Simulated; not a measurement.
Worked example: self-consistent single point of Co (P-3m1, 2 atoms in the cell) in the unnamed code.

Computed with LDA (PW92), default PAW files made with PBE (plane waves; the unnamed code).

```
Co
1.0
    1.26127    -2.18459     0.00000
    1.26127     2.18459     0.00000
    0.00000     0.00000     4.09035
Co
2
Direct
  0.33333   0.66667   0.26222
  0.66667   0.33333   0.75000
```
Moments meant for the start (each program seeds them in its own way; μB, in the order of the atoms Co Co): 2.0 2.0.

Reference input (self-consistent single point, DFT, LDA (PW92), plane waves, default PAW files made with PBE): basis.ecutwfc = 420 eV; kpoints.mp_grid.grid = 13 13 7; hamiltonian.xc = lda; hamiltonian.pseudopotentials = {kind: paw} (the program's default PAW files); magnetization.spin_polarized = true; scf.occupations.method = fermi_dirac; scf.occupations.width = 0.1 eV. This run's input differs from it in these lines:

Unnamed-code input:
```diff
@@ -10,3 +10,3 @@
 basis:
-  ecutwfc: 420.0
+  ecutwfc: 295.0
 kpoints:
```

Log, with long lists cut:

```
SCF iter   1: F=—  HF=-10123.745403 eV  |F-HF|=—  |Δ(HF+E_count)|=         —  Δρ=8.67e-2 (↑8.67e-2 ↓7.02e-2)  dr2=2.71e0  dr2_m=7.36e-2  M=3.255 μB ∫|m|=3.371 μB  β_m=0.30  ethr=3.10e-3  ⟨swp⟩=4.1  Hψ=20454  notcnv=0
Mixer restart at iter 1: flushing history
all-band conjugate gradients solve this SCF's bands
preconditioner: auto → none
   [... lines left out ...]
SCF iter  10: F=—  HF=-10123.867490 eV  |F-HF|=—  |Δ(HF+E_count)|=   1.39e-6  Δρ=1.65e-5 (↑1.65e-5 ↓6.87e-6)  dr2=8.67e-8  dr2_m=5.56e-9  M=3.170 μB ∫|m|=3.405 μB  β_m=0.92  ethr=1.61e-9  ⟨swp⟩=2.2  Hψ=9268  notcnv=0  defer=21
SCF iter  11: F=-10123.867490 eV  HF=-10123.867490 eV  |F-HF|=4.26e-9  |Δ(HF+E_count)|=   7.00e-8  Δρ=3.93e-6 (↑2.31e-6 ↓3.93e-6)  dr2=5.10e-9  dr2_m=1.51e-10  M=3.170 μB ∫|m|=3.405 μB  ethr=2.55e-10  ⟨swp⟩=2.3  Hψ=18246  notcnv=0
SCF 1 converged in 11 iterations: F = -10123.867490 eV  dr2 = 5.10e-9
Magnetization: 3.1698 μB (18.5849 up, 15.4151 down)
Absolute magnetization: 3.4057 μB (∫|ρ↑−ρ↓|, with the PAW one-centre terms)
Spin contamination: 0.0399 ħ² per cell (⟨S²⟩ above its minimum at these occupations)
Per-site moments (μB): [1.6394705, 1.6394705]
Free energy (F): -10123.867490 eV
Internal energy: -10123.801853 eV  (E = F + TS)
E sigma→0 (E₀):  -10123.834671 eV
Entropy (-TS):   -0.065637 eV (-32.819 meV/atom)
Fermi energy:    17.200207 eV
--- Forces (eV/Å), atoms counted from 1 ---
  atom   1  Co    -0.00000000    -0.00000000    -0.31896008
  atom   2  Co     0.00000000     0.00000000     0.31896008
--- Stress (GPa, compression-positive) ---
      -19.173006       0.000000       0.000000
       -0.000000     -19.173006      -0.000000
        0.000000      -0.000000     -18.249597
  P = ⅓ Tr σ = -18.8652 GPa (-188.652 kbar)
  The stress holds the Pulay correction. Without it, at fixed plane waves, as pw.x and ABINIT print it: P = -107.1145 GPa
```

The run converged in 11 iterations. Against the reference run the free energy rises by 740 meV/atom, the pressure goes from -23.89 to -18.87 GPa, the largest force goes from 0.202 to 0.319 eV/Å and the size of the net moment moves little (1.60 to 1.58 μB/atom).

The starting cell has typed, rounded lattice constants, without a prior relaxation at this level. Its lattice was rescaled by up to half a per cent. One atom was moved a little off its site on purpose. The magnetic order is the one reached from the typed start; others were not searched systematically. The unnamed code's pressure includes its estimate of the finite-basis (Pulay) stress. Without the estimate this run gives -107.11 GPa. The cutoff lies below the one recommended for these files.
